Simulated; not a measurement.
The structure below was relaxed with PBEsol (plane waves to 420 eV, PAW, without spin-orbit coupling).

```
Ru
1.0
    0.00000     1.88434     1.88434
    1.88434     0.00000     1.88434
    1.88434     1.88434     0.00000
Ru
1
Direct
  0.00000   0.00000   0.00000
```

**Question.** Find the space group and the Wyckoff positions.

**Answer.** Space group Fm-3m (No. 225); a = 3.769 Å, b = 3.769 Å, c = 3.769 Å, α = 90.00°, β = 90.00°, γ = 90.00°

```
atom  site  symmetry       x       y       z
----  ----  --------  ------  ------  ------
Ru      4a      m-3m  0.0000  0.0000  0.0000
```

This fcc cell is a hypothetical phase, made by putting Ru in place of Rh and relaxed in the symmetry of its start; ruthenium's stable form is hcp. No spin polarisation for Ru.

The program is a quantum-chemistry and plane-wave code.
